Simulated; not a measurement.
A user runs the unnamed code on Te2Au (C2/m, 3 atoms in the cell) and asks whether the run is sound. The aim is a self-consistent single point with DFT, RPBE, plane waves, default PAW files made with PBE.

Input as run:

Unnamed-code input:
```yaml
# Te2Au
crystal:
  lattice:
    - [3.597350, -2.207300, 0.000000]
    - [3.597350, 2.207300, 0.000000]
    - [-0.003363, 0.000000, 5.070299]
  atoms:
    - { symbol: Au, position_ang: [0.000000, 0.000000, 0.000000] }
    - { symbol: Te, position_ang: [4.958697, -0.000000, 1.461919] }
    - { symbol: Te, position_ang: [2.232640, -0.000000, 3.608380] }
basis:
  ecutwfc: 105.0
kpoints:
  mp_grid:
    grid: [7, 7, 5]
hamiltonian:
  xc: rpbe
  pseudopotentials:
    kind: paw
scf:
  occupations:
    method: fermi_dirac
    width: 0.05
output:
  forces: true
  eigenvalues: true
  stress: true
```

Output, abridged:

```
WARN basis.ecutwfc = 105 eV is below the records' recommended cutoff, and the density's cutoff is lower with it unless basis.ecutrho_ratio is high enough to …
   [... lines left out ...]
Pseudopotential: Au, paw, valence charge 19
Pseudopotential: Te, paw, valence charge 16
Crystal: 3 atoms, lattice volume = 80.521 Å³
Basis set: ecut = 105 eV, 217 PW (Γ), exchange–correlation on 30×30×36 points (8 copies of the dense FFT grid, shifted against one another)
Bands: 31, of which v1, the nominal top of the filled ones, is band 26 counted from 1 (25 counted from 0)
Symmetry: 4 space group operations
Space group: C2/m (ITA 12), of the structure as read, at distance tolerance 4.3e-5 Å
k-points: 72 of 245
PAW frozen core: Au, regenerated for the run's functional, and the local potential with it
PAW frozen core: Te, regenerated for the run's functional, and the local potential with it
Initial density: superposition of atomic densities (neutral atoms: chi_scale 0, normalization atom), corrected by the library's trained network
Initial wavefunctions: pseudopotential atomic-orbital guess
Eigensolver: davidson
Functional: x = rpbe, c = pbe(β = 0.06672455060314922)
SCF iter   1: F=—  HF=-26671.042441 eV  |F-HF|=—  |Δ(HF+E_count)|=         —  Δρ=7.19e-1  dr2=3.48e2  ethr=1.77e-3  ⟨swp⟩=6.0  Hψ=7929  notcnv=0
all-band conjugate gradients solve this SCF's bands
preconditioner: auto → LDOS
SCF iter   2: F=—  HF=-26483.741837 eV  |F-HF|=—  |Δ(HF+E_count)|=    1.87e2  Δρ=2.55e-1  dr2=7.21e1  ethr=1.77e-3  ⟨swp⟩=6.4  Hψ=8658  notcnv=0  defer=4
   [... lines left out ...]
SCF iter   8: F=—  HF=-26455.806635 eV  |F-HF|=—  |Δ(HF+E_count)|=   1.37e-5  Δρ=7.63e-5  dr2=7.81e-6  ethr=2.09e-7  ⟨swp⟩=2.0  Hψ=3115  notcnv=0
SCF iter   9: F=—  HF=-26455.807205 eV  |F-HF|=—  |Δ(HF+E_count)|=   5.70e-4  Δρ=5.36e-5  dr2=2.12e-6  ethr=1.53e-8  ⟨swp⟩=2.0  Hψ=4115  notcnv=0
SCF iter  10: F=-26455.807206 eV  HF=-26455.807206 eV  |F-HF|=2.63e-8  |Δ(HF+E_count)|=   8.54e-7  Δρ=8.69e-6  dr2=5.14e-8  ethr=1.96e-10  ⟨swp⟩=5.5  Hψ=9288  notcnv=0
SCF 1 converged in 10 iterations: F = -26455.807206 eV  dr2 = 5.14e-8
Free energy (F): -26455.807206 eV
Internal energy: -26455.782962 eV  (E = F + TS)
E sigma→0 (E₀):  -26455.795084 eV
Entropy (-TS):   -0.024245 eV (-8.082 meV/atom)
Fermi energy:    10.252727 eV
--- Forces (eV/Å), atoms counted from 1 ---
  atom   1  Au     0.00000000     0.00000000     0.00000000
  atom   2  Te     1.08850215    -0.00000000     1.17921304
  atom   3  Te    -1.08850215     0.00000000    -1.17921304
--- Stress (GPa, compression-positive) ---
       -4.204494      -0.000000      14.016384
       -0.000000      16.960183       0.000000
       14.016383       0.000000      -8.412992
  P = ⅓ Tr σ = 1.4476 GPa (14.476 kbar)
  The stress holds the Pulay correction. Without it, at fixed plane waves, as pw.x and ABINIT print it: P = -2840.9875 GPa
```

Task: Can these results be used? Check the input.

Result: The run is not sound. The fault is a basis or grid far too coarse for these potentials. The error of an incomplete plane-wave basis or grid does not cancel at such settings. To fix it, restore the cutoff that the potentials need and check convergence. The run converged in 10 iterations without an error; against the sound input the free energy goes up by 228 eV/atom, the pressure goes from 3.28 to 1.45 GPa and the largest force goes from 0.326 to 1.605 eV/Å. At a fixed set of plane waves, without the program's Pulay estimate, the pressure is -2840.99 GPa against 3.24 GPa.

An input that runs soundly differs in these lines (not the only fix; some lines may just follow from the change or write a value another way):
```diff
-basis:
-  ecutwfc: 105.0
-    width: 0.05
+    width: 0.05 eV
```

With that input, the run converged in 6 iterations: free energy E − TS (on the zero of these files) -27141.2173 eV; Fermi level (on the code's own zero) 12.20 eV; pressure 3.28 GPa; largest force (vector length) 0.326 eV/Å (DFT, RPBE, plane waves, default PAW files made with PBE).

On the sound input: the starting cell comes from a database of published, mostly measured structures (it also holds non-ambient and calculated ones), without a prior relaxation at this level. Spin-orbit coupling is off. With a pressure of about 3 GPa the cell is away from its equilibrium volume at this level. The unnamed code's pressure includes its estimate of the finite-basis (Pulay) stress.
